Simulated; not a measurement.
BN, response to strain

Take BN in the wurtzite structure (space group P6_3mc, No. 186; a = 2.541 Å, c = 4.203 Å) as the base. Axes: x lies along a and z along c of the hexagonal cell.

Strains are applied to the cell and any free atomic positions relax; under biaxial strain the out-of-plane vector relaxes too.

Method: Kohn–Sham DFT with the PBEsol functional, run with PAW and 420 eV plane waves, no SOC.

Candidates:
(a) biaxial strain +3.00 %, plane normal [001], relaxed out of plane
(b) biaxial strain +1.80 %, plane normal [001], relaxed out of plane
(c) biaxial strain +2.40 %, plane normal [001], relaxed out of plane
(d) biaxial strain +1.20 %, plane normal [001], relaxed out of plane
(e) biaxial strain +0.60 %, plane normal [001], relaxed out of plane

Problem. Order them by out-of-plane strain, lowest first.

Solution. (a) biaxial strain +3.00 %, plane normal [001], relaxed out of plane (-0.34 %), (c) biaxial strain +2.40 %, plane normal [001], relaxed out of plane (-0.28 %), (b) biaxial strain +1.80 %, plane normal [001], relaxed out of plane (-0.21 %), (d) biaxial strain +1.20 %, plane normal [001], relaxed out of plane (-0.14 %), (e) biaxial strain +0.60 %, plane normal [001], relaxed out of plane (-0.07 %)

Whether these cells are dynamically stable was not tested.
